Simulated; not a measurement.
Al on the 1x1 (100) surface of rock-salt TaC (cut with top plane C + Ta), one in a 2x2 cell, energies for each (40.1 Å²). Energies are against an atom of fcc Al, without zero-point or thermal terms; each row is named by its start.

Host crystal: rock-salt TaC, a metal or without a clear band gap (PBE).

Level of theory: PBE (plane waves to 420 eV, PAW).

Slab: 33 atoms, 6.8 Å thick at the start under the adsorbate (thin: gaps and levels are the slab's own); k 5x5x1, smearing 0.1 eV, dipole-corrected; 16 atoms held, the rest relaxed; each run with such symmetry as its start has; no spin, no spin-orbit, no U, no dispersion correction.

A negative adsorption energy means that the adsorbate is more stable on the surface than in its reference. Starts that drift may end in the same place. Heights count from the host atoms within 0.3 Å of the top one.

| starting site | E_ads (eV) | height (Å) | nearest host atom (Å) | bonded to | Δ work function (eV) | lateral drift (Å) |
|---|---|---|---|---|---|---|
| top C | 0.74 | 2.02 | C 2.03 | C + 4 Ta | 1.04 | 0.0 |
| top Ta | 2.04 | 2.73 | Ta 2.79 | Ta | 0.13 | 0.0 |
| hollow C-C-Ta-Ta | 1.05 | 2.07 | C 2.50 | 2 Ta | 0.56 | 0.0 |
| bridge C-Ta (span 2.2 Å) | 0.74 | 2.02 | C 2.03 | C + 4 Ta | 1.04 | 1.1 |
